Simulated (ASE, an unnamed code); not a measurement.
A thermal frame of CoSi2, cell Co32Si64, brought to this temperature after a much hotter stage, below the measured melting point of 1599 K (tabulated, unchecked) (supercooled) [in the CHGNet run: it was liquid; mean temperature 1446 K (target 1440 K); density 4.55 g/cm³, volume +9 % from the start crystal's; mean pressure 0.8 GPa against a target of 0], from MD with the machine-learned potential CHGNet 0.3.0 in ASE at 1440 K. Computed with r2SCAN (plane waves, PAW; the unnamed code).

- plane-wave cutoff: 500 eV
- k-points: one point, (1/4, 1/4, 1/4)
- Fermi-Dirac width: 0.124 eV
- spin: not polarised; no spin-orbit coupling

A check of the k-sampling: on the last frame of the same run a denser mesh moved the PBE forces by 0.039 eV/Å rms, the static pressure by 0.00 GPa and the free energy by 0 meV/atom.

```xyz
96
Lattice="11.0370 0.0000 0.0000 0.0000 11.0370 0.0000 0.0000 0.0000 11.0370" Properties=species:S:1:pos:R:3:forces:R:3 pbc="T T T"
Co   -0.1058   -0.5649    1.2051  -0.770   0.289  -0.285
Si   -0.7558    3.1182    4.0020  -0.200   0.084  -0.913
Si    3.8294    0.5572    5.3255   1.896   1.589  -1.208
Co    0.4599    1.4792    2.8844   0.626   0.502   0.120
Si    2.7144    1.4349    2.3766   0.426  -0.189  -0.720
Si    0.7473    4.0574    2.3257  -1.453  -2.379   0.295
Co    4.8054    2.0522    3.1113  -0.260  -0.416  -0.800
Si    3.3840    4.7129    0.6576   1.157  -0.619  -0.652
Si    6.0926    0.3437    2.1954  -0.769  -0.760   0.872
Co    2.0669    3.2577   -0.5754   0.252  -0.525   0.339
Si    5.7865    2.6480    4.9319  -0.785  -1.087   2.866
Si    2.9570    2.8698    4.2712   0.159   2.027   0.146
Co    2.4123   -0.9386    5.2881  -2.800  -1.829   0.489
Si    1.9473    5.1641    9.3610  -1.062   0.008   0.080
Si   -4.5791    1.5184   10.8085  -0.520  -0.137   0.402
Co   -0.2352    4.2927   10.0185   0.566  -0.234  -0.342
Si    0.6419    2.5951    8.8040  -1.492  -0.006   0.064
Si    1.7057    2.8937    6.4022  -0.030  -0.560  -0.040
Co    1.3879   -2.3276   12.8470   0.710   0.055  -1.015
Si    5.7004    4.8173    7.9449   0.286   0.083   0.728
Si    4.4306    2.5075    9.8698  -0.405   0.960  -1.778
Co    2.5904    2.0770    8.2317   0.882  -0.618   2.157
Si    7.5706    5.5052   13.3663  -0.112  -0.662   1.929
Si    1.6937    7.5800   10.9445  -0.152  -0.789  -0.327
Co    0.8005    9.4140   -0.9263  -1.143  -0.709  -0.038
Si    3.5204    8.5860    3.9930   0.210   0.127  -1.146
Si    0.0136    4.4224    5.9365   1.298   0.652  -0.658
Co    4.0380   10.7136    3.2210   0.587  -0.663   0.309
Si   -0.6660    6.1129    0.1046  -0.730  -1.072   0.571
Si   -0.9610    8.2510    0.1879  -0.154   2.744   0.375
Co    1.3340    5.3559    0.7549   1.142   0.527  -1.994
Si    5.3999    7.3711    2.3506  -0.819   0.177  -0.426
Si    1.7911   10.4115    3.0223  -0.814   0.802   0.281
Co    4.5658   10.8618   -0.5411   0.922  -0.277  -0.974
Si    5.6418    6.6838    4.8307   0.210   0.112   0.390
Si    6.0877   10.6948    4.6571  -2.032  -0.227   0.254
Co    0.2891    6.5958    2.4723   0.108  -0.290   1.454
Si    3.0588    8.0972    6.2967  -0.745   0.028  -0.528
Si    2.8045    9.4404    9.2756   2.012   0.515   1.332
Co   -0.5184   10.0990    8.0540  -1.225   1.044  -1.265
Si    0.4065    8.6413    5.7444   1.225  -0.416   0.936
Si    4.0989   11.6377    7.5613   0.358   0.516   1.245
Co    1.2537    6.4733    7.0000   1.015  -0.219   0.413
Si    8.2470   10.2473    6.9754  -0.538  -1.718   0.993
Si    3.4932    5.0827    7.0223  -1.123  -1.362  -0.722
Co    4.7410    6.8266    7.0044   0.555   0.154   0.468
Si    6.0821   10.6378    8.5667  -0.105   0.822  -0.024
Si    3.7448    9.1497   12.3927  -0.096   1.114   0.428
Co    8.3788   -1.8451    1.3107   0.703  -0.381   0.866
Si    2.6010    6.9145    2.2178   0.131   0.210   0.286
Si    5.6832    3.2018    1.2748  -0.141   0.575   0.762
Co    5.3082    4.5986   -0.7857  -0.583  -0.563   0.553
Si    6.8758   -0.7183    0.1941   0.742   1.334  -0.731
Si    4.5951    5.1213    2.6361  -0.792   0.390   0.825
Co    7.8294   -0.8077    3.6113   0.967   0.467  -0.946
Si    9.1667    8.5596   -2.1336  -1.252   0.671   0.620
Si    9.0235    3.3508    0.3470   0.767  -0.024   0.595
Co    8.7981    0.9685    0.0573  -2.386   1.317   2.653
Si    7.5445    2.0812    3.1285   0.051   0.072   0.255
Si   10.0574    5.5768    4.0622  -1.481   0.957  -0.562
Co    8.2579    1.2037    7.6844  -0.329   0.657   0.224
Si    4.7624    6.7067   10.0765  -0.023   0.118   1.473
Si    2.9998    1.2936   11.0408  -1.782  -1.054   1.106
Co    7.8401    4.0500    7.8829  -0.471  -0.592   1.043
Si    8.3062    2.2113    5.6950  -1.916   1.188   2.126
Si    8.6782    7.2578    6.8484  -1.164  -0.700  -1.292
Co    9.4188    1.1716    4.3530   0.977  -1.186  -1.115
Si   12.6162    6.3200    4.8347  -0.468  -0.203  -1.105
Si   10.4855    1.3259    6.8291  -0.519  -0.646   1.424
Co    6.2083    4.1089    3.5843   2.480   1.752  -1.803
Si   10.1815    4.7830    7.9355  -1.204   0.475   1.562
Si   11.2936    7.9409    8.2953   0.499   0.256   0.029
Co    2.3556    5.0280    3.2437   1.056  -0.346   0.221
Si    8.1564    7.9879    3.4280  -0.118   1.221  -1.675
Si    5.9387    8.6704    6.9807  -0.329   0.389   0.176
Co    7.8702    6.4079    4.7816   0.890  -1.770   0.439
Si    3.0138    7.1313   -2.4992  -0.021   0.217   0.102
Si   10.1623   11.2024   -1.0867   2.897  -1.884  -1.930
Co    9.5871    4.8896    1.8521   1.494  -0.686  -0.274
Si   12.6177   10.4027   -3.3780   0.540   1.509  -1.468
Si    7.4022    7.2214    0.8472  -0.061   1.531   0.073
Co    5.6766    8.6134    0.4054  -1.032  -2.155  -0.211
Si    9.5915    9.8842    5.1413  -0.618   0.301  -1.534
Si    9.1921   11.3352    2.3153   0.827   0.362  -1.211
Co    3.9644    2.8028    6.5397   1.375  -0.023  -1.247
Si    8.0475   13.5491    9.4598   0.487  -0.152   0.245
Si    7.3948    5.2361   10.6007   0.536  -0.609  -1.032
Co    4.9995    8.6903    8.9132  -0.579  -0.624   0.342
Si    7.5387    4.5628    5.9162  -0.127   0.526  -2.298
Si    6.2169   13.3165    7.2858   0.302  -0.006  -0.050
Co    8.7317    6.3565    8.9732   0.416  -0.757  -0.270
Si   11.6786   11.6551    4.9399   0.944  -0.067   0.088
Si   10.4846    8.6361    2.9029  -0.639   0.255  -0.556
Co    7.2268    8.7931    5.4086   1.757   0.195   0.502
Si    6.7281    7.3085    8.9814   0.798  -0.176  -0.414
Si   11.1051   12.7414   11.7681   0.131   0.491  -0.947
```

```yaml
free energy on this k-sampling (the code's own zero, frozen cores included): -205084.4 eV
static pressure (no kinetic part): -0.97 GPa
rms_force_component: 0.980 eV/Å
largest_force: 3.96 eV/Å on atom 78
```
